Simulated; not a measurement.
Effect of pressure 5 GPa on NiSi

The reference is NiSi (space group Pmmn, No. 59; a = 2.958 Å, b = 3.268 Å, c = 4.676 Å; non-magnetic; a cell from a computed database, its experimental status unchecked).

It is then changed as follows: a hydrostatic pressure of 5 GPa.

The values are results of PBEsol/PAW, without spin-orbit coupling, not measurements. Settings: 16×14×10 k-points, 0.05 eV Fermi–Dirac smearing.

The volume per atom drops by 0.29 Å³, from 11.30 Å³ to 11.01 Å³ and the density rises by 0.17 g/cm³, from 6.38 g/cm³ to 6.55 g/cm³. The enthalpy H = E + PV relative to the base's energy comes out as +0.35 eV/atom and the band gap remains zero.

Final structure:

```yaml
crystal:
  lattice:
    - [2.89780, 0.00000, 0.00000]
    - [0.00000, 3.26293, 0.00000]
    - [0.00000, 0.00000, 4.65619]
  atoms:
    - { symbol: Si, position: [0.00000, 0.00000, 0.15725] }
    - { symbol: Si, position: [0.50000, 0.50000, 0.84275] }
    - { symbol: Ni, position: [0.00000, 0.00000, 0.65623] }
    - { symbol: Ni, position: [0.50000, 0.50000, 0.34377] }
```

Load acts through the strain it causes; cell and atoms are relaxed under it. Stability against distortions was not tested. Competing high-pressure phases were not computed. Starting moments died away, wholly or in part, for the base; another magnetic solution may exist. All final runs are without spin polarisation.
